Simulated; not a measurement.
System: BaAl₄ (I4/mmm, No. 139). Method: r²SCAN-D4 (plane waves, PAW).

Settings: plane-wave cutoff 560 eV, 18×18×18 k mesh, Fermi–Dirac smearing 0.05 eV, scalar-relativistic PAW data made under PBE.

Properties against volume:

Shape and atoms are relaxed at each volume.

```tsv
V (Å³/atom)	P (GPa)	c (Å)	a (Å)
22.442	2.47	11.174	4.482
22.910	1.18	11.235	4.516
23.377	0.00	11.295	4.549
23.845	-1.05	11.357	4.582
24.312	-2.01	11.418	4.614
```
